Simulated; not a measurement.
The parent structure is Co in the hcp (Mg type) structure (space group P6_3/mmc, No. 194; ferromagnetic; relaxed with 0.1 eV smearing).

```yaml
crystal:
  lattice:
    - [2.45626, 0.00000, 0.00000]
    - [-1.22813, 2.12718, 0.00000]
    - [0.00000, 0.00000, 3.97213]
  atoms:
    - { symbol: Co, position: [0.66667, 0.33333, 0.25000] }
    - { symbol: Co, position: [0.33333, 0.66667, 0.75000] }
```

Cartesian axes are those of the cell as printed.

All numbers come from PBEsol, no SOC.

Base values:

```
Item       Result
--------  -------
Pressure  0.0 GPa
```

It is then changed as follows: strain tensor (xx, yy, zz, yz, xz, xy) = (+0.44, −0.77, +0.53, +1.47, −0.74, −0.60) %; the atoms relax in the strained cell.

### Question
What happens to the pressure and energy relative to the base?

### Answer
The pressure (mean of the normal stresses, compression positive) goes from zero to -0.2 GPa; the energy goes up by 5.1 meV/atom.

The magnetic state is the one reached from the starting moments; the real material's order can differ, and small cells can't hold many antiferromagnetic ones. Whether these cells are dynamically stable was not tested. The base started in P-3m1 and relaxed to P6_3/mmc at this level.
